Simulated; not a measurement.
```
CELL_PARAMETERS angstrom
      4.38735     0.00000     0.00000
     -2.19367     3.79955     0.00000
      0.00000     0.00000    17.98153
ATOMIC_POSITIONS crystal
  Ga 0.00000 0.00000 0.00027
  Sb 0.00000 0.00000 0.15058
  Ga 0.66667 0.33333 0.20078
  Sb 0.66667 0.33333 0.35017
  Ga 0.33333 0.66667 0.40019
  Sb 0.33333 0.66667 0.54973
  Ga 0.00000 0.00000 0.59976
  Sb 0.00000 0.00000 0.74921
  Ga 0.66667 0.33333 0.79946
  Sb 0.66667 0.33333 0.94985
```

The numbers are results of PBE (plane waves to 420 eV, PAW), not measurements. Spin–orbit coupling is left out; with elements this heavy it can move edges by tenths of an eV. Its k-point mesh 12×12×3, Fermi–Dirac width 0.01 eV.

**Question.** Which polytype is this, and how does it compare with the cubic form?

**Answer.** GaSb 5H (hccch), stacking ACBAC, hexagonality 40 %, space group P3m1 (a stacking that need not occur in nature); +5.2 meV/atom against 3C, layer spacing over a = 0.8197 (ideal 0.8165), PBE gap 0.00 eV.
